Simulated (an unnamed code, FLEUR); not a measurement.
A FLEUR input for a self-consistent single point of SrAl₂ (Imma, 6 atoms in the cell) (DFT, LDA (Perdew-Zunger), all-electron FLAPW (FLEUR), scalar-relativistic valence):

Input of the input generator:

```
SrAl2 FLAPW
&input film=f /
-2.4621820000 4.0567850000 4.0483090000
2.4621820000 -4.0567850000 4.0483090000
2.4621820000 4.0567850000 -4.0483090000
1.8897261246
1.0 1.0 1.0

6
38 0.3003300000 0.5503300000 0.7500000000
38 0.6996700000 0.4496700000 0.2500000000
13 0.2708300000 0.8393700000 0.4314600000
13 0.7291700000 0.1606300000 0.5685400000
13 0.9079100000 0.8393700000 0.0685400000
13 0.0920900000 0.1606300000 0.9314600000

&comp jspins=1 /
&exco xctyp='pz' /
&kpt div1=6 div2=6 div3=6 gamma=t /
&end /
```

```xml
<?xml version="1.0" encoding="UTF-8" standalone="no"?>
<fleurInput fleurInputVersion="0.39">
   <comment>
      SrAl2 FLAPW                                                                                         
   </comment>
   <calculationSetup>
      <cutoffs Kmax="4.0" Gmax="12.0" GmaxXC="12.0" numbands="0"/>
      <scfLoop itmax="60" minDistance="0.00001" maxIterBroyd="15" imix="Anderson" alpha="0.05" precondParam="0.0" spinf="2.0"/>
      <coreElectrons ctail="T" frcor="F" kcrel="0" coretail_lmax="0"/>
      <xcFunctional name="pz" relativisticCorrections="F"/>
      <magnetism jspins="1"/>
      <soc l_soc="F" theta="0.0" phi="0.0" spav="F"/>
      <expertModes spex="0" secvar="F"/>
      <geometryOptimization l_f="T" forcealpha="1.0" forcemix="BFGS" epsdisp="0.00001" epsforce="0.00001"/>
      <ldaU l_linMix="F" mixParam="0.05" spinf="1.0"/>
   </calculationSetup>
   <cell>
      <bzIntegration valenceElectrons="32.0" mode="gauss" fermiSmearingEnergy="0.00367493">
         <kPointListSelection listName="default-1"/>
         <!-- k-points included here -->
         <xi:include xmlns:xi="http://www.w3.org/2001/XInclude" href="kpts.xml"> </xi:include>
      </bzIntegration>
      <!-- symmetry operations included here -->
      <xi:include xmlns:xi="http://www.w3.org/2001/XInclude" href="sym.xml"> </xi:include>
      <bulkLattice scale="1.0">
         <bravaisMatrix>
            <row-1>   -4.6528496489198767     7.6662125963854102     7.6501952777533004</row-1>
            <row-2>    4.6528496489198767    -7.6662125963854102     7.6501952777533004</row-2>
            <row-3>    4.6528496489198767     7.6662125963854102    -7.6501952777533004</row-3>
         </bravaisMatrix>
      </bulkLattice>
   </cell>
   <atomSpecies>
      <species name="Strontium (Sr)" element="Sr" atomicNumber="38">
         <mtSphere radius="2.68" gridPoints="925" logIncrement="0.014"/>
         <atomicCutoffs lmax="10" lnonsphr="8"/>
         <electronConfig flipSpins="F">
            <coreConfig>(1s1/2) (2s1/2) (2p1/2) (2p3/2) (3s1/2) (3p1/2) (3p3/2) (3d3/2) (3d5/2)</coreConfig>
            <valenceConfig>(4s1/2) (4p1/2) (4p3/2) (5s1/2)</valenceConfig>
         </electronConfig>
         <energyParameters s="5" p="5" d="4" f="4"/>
         <lo type="SCLO" l="0" n="4" eDeriv="0"/>
         <lo type="SCLO" l="1" n="4" eDeriv="0"/>
      </species>
      <species name="Aluminum (Al)" element="Al" atomicNumber="13">
         <mtSphere radius="2.50" gridPoints="863" logIncrement="0.013"/>
         <atomicCutoffs lmax="10" lnonsphr="8"/>
         <electronConfig flipSpins="F">
            <coreConfig>(1s1/2) (2s1/2) (2p1/2) (2p3/2)</coreConfig>
            <valenceConfig>(3s1/2) (3p1/2) (3p3/2)</valenceConfig>
            <stateOccupation state="(3p1/2)" spinUp="0.1666666666667" spinDown="0.1666666666667"/>
            <stateOccupation state="(3p3/2)" spinUp="0.3333333333333" spinDown="0.3333333333333"/>
         </electronConfig>
         <energyParameters s="3" p="3" d="3" f="4"/>
      </species>
   </atomSpecies>
   <atomGroups>
      <atomGroup species="Strontium (Sr)">
         <relPos label="                   1">.3003300000 -.4496700000 -1.000/4.000</relPos>
         <relPos label="                   2">-.3003300000 .4496700000 1.000/4.000</relPos>
         <force calculate="T" relaxXYZ="TTT"/>
      </atomGroup>
      <atomGroup species="Aluminum (Al)">
         <relPos label="                   3">.2708300000 -.1606300000 .4314600000</relPos>
         <relPos label="                   4">-.2708300000 .1606300000 -.4314600000</relPos>
         <relPos label="                   5">-.0920900000 -.1606300000 .0685400000</relPos>
         <relPos label="                   6">.0920900000 .1606300000 -.0685400000</relPos>
         <force calculate="T" relaxXYZ="TTT"/>
      </atomGroup>
   </atomGroups>
   <output dos="F" band="F" slice="F">
      <checks vchk="F" cdinf="F"/>
      <bandDOS minEnergy="-.5*Htr" maxEnergy="0.5*Htr" sigma="0.015" storeEVData="T"/>
      <vacuumDOS vacdos="F" integ="F" star="F" nstars="0" locx1="0.0" locy1="0.0" locx2="0.0" locy2="0.0" nstm="0" tworkf="0.0"/>
      <unfoldingBand unfoldBand="F" supercellX="1" supercellY="1" supercellZ="1"/>
      <plotting iplot="0" polar="F">
         <plot TwoD="T" vec1="  1.0  0.0  0.0" vec2="  0.0  1.0  0.0" vec3="  0.0  0.0  1.0" zero="  0.0  0.0  0.0" file="plot"/>
      </plotting>
      <chargeDensitySlicing numkpt="0" minEigenval="0.0" maxEigenval="0.0" nnne="0" pallst="F"/>
      <specialOutput eonly="F"/>
      <magneticCircularDichroism mcd="F" energyLo="-10.0" energyUp="0.0"/>
   </output>
  <!-- We include the file relax.xml here to enable relaxations (see documentation) -->
  <xi:include xmlns:xi="http://www.w3.org/2001/XInclude" href="relax.xml"> <xi:fallback/> </xi:include>
</fleurInput>
```

Task: Translate this input to the unnamed code.

Result: One input that does it (others would too):

Unnamed-code input:
```yaml
crystal:
  lattice:
    - [-2.462182, 4.056785, 4.048309]
    - [2.462182, -4.056785, 4.048309]
    - [2.462182, 4.056785, -4.048309]
  atoms:
    - { symbol: Sr, position: [0.300330, 0.550330, 0.750000] }
    - { symbol: Sr, position: [0.699670, 0.449670, 0.250000] }
    - { symbol: Al, position: [0.270830, 0.839370, 0.431460] }
    - { symbol: Al, position: [0.729170, 0.160630, 0.568540] }
    - { symbol: Al, position: [0.907910, 0.839370, 0.068540] }
    - { symbol: Al, position: [0.092090, 0.160630, 0.931460] }
basis:
  ecutwfc: 420.0 eV
kpoints:
  mp_grid:
    grid: [6, 6, 6]
hamiltonian:
  xc: lda
  pseudopotentials:
    paw: { folder: ./paw }
    kind: paw
scf:
  occupations:
    method: gaussian
    width: 0.1 eV
output:
  forces: true
  eigenvalues: true
  stress: true
```

Basis settings and potentials, where a program has them, do not carry over. This input uses DFT, LDA (PW92), plane waves, PAW files made with PBE. LDA parametrisations can differ slightly between programs.

The starting cell comes from a database of computed structures (which also holds hypothetical and non-ambient phases and stackings), without a prior relaxation at this level. Its lattice was rescaled by a random factor within 2.5 % of one.
